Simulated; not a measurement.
Functionals compared on a constructed model of the (111)B surface of zinc-blende InP (in the relaxation 3 P–P bonds formed), P-terminated, 2x2 P adatom at H3 (bottom of the slab: 3 H on 4 bottom sites), in the program (plane waves, PAW). The structure was relaxed with PBE; the other rows are single points on it. Cutoff 420 eV (500 eV for r2SCAN).

Slab: 36 atoms, 13.9 Å thick at the start with caps and adatoms (thin: gaps and levels are the slab's own); k 3x3x1, smearing 0.025 eV, dipole-corrected; 8 atoms held, the rest relaxed; start symmetry kept, larger cells not searched; no spin, no spin-orbit, no U. In PBE it is, or lies within 0.01 eV a 1x1 cell of, the lowest of the 3 structures of its composition computed so far; subsurface sites and larger cells were not tried. These notes are the PBE run's.

```csv
functional,gap of the slab on its k-mesh (eV),highest filled level below the top vacuum level (eV),rough cost of the single point
PBE,0.36,5.13,–
r2SCAN,[?],[?],about 6 core-minutes (a rough figure)
```

**Question.** Fill in the missing entries.

**Answer.** 
- r2SCAN, gap of the slab on its k-mesh (eV): 0.49
- r2SCAN, highest filled level below the top vacuum level (eV): 5.23

The program is a first-principles code.
